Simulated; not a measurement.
A stack in vacuum: SiC-ML (2×2) on HfS2 (√3×√3), twisted by 210.0° (HfS2 octahedral (1T); SiC-ML a predicted or substrate-bound sheet, here free; layers strained to one cell).

These are PBE+D3(BJ) (plane waves to 420 eV, PAW) values and carry that method's errors. No spin–orbit coupling; PBE gaps are too small against experiment. Its k-point mesh 6×6×1, Fermi–Dirac width 0.01 eV. A dipole correction is on.

Question: Predict its spacing, binding, gap and band alignment.

Answer: 
- gap between facing atomic planes = 3.27 Å
- step of the vacuum level across the stack (top less bottom) = -0.25 eV
- in-plane strain of SiC-ML against the same sheet relaxed alone = +1.4 %
- interaction energy of the frozen layers = -20.8 meV/Å²
- interaction energy without the D3 term at this geometry = +2.9 meV/Å²
- PBE gap over the mesh and listed points off it = 0.25 eV
- valence and conduction edges under the vacuum level of the lower face = 5.37 and 5.11 eV
- valence and conduction offsets, upper less lower, from the shift of the potential inside the sheets = +0.97 and +2.20 eV
- pair of offsets from the separate layers' vacuum levels = +1.34 and +2.57 eV
- alignment = type II (staggered)
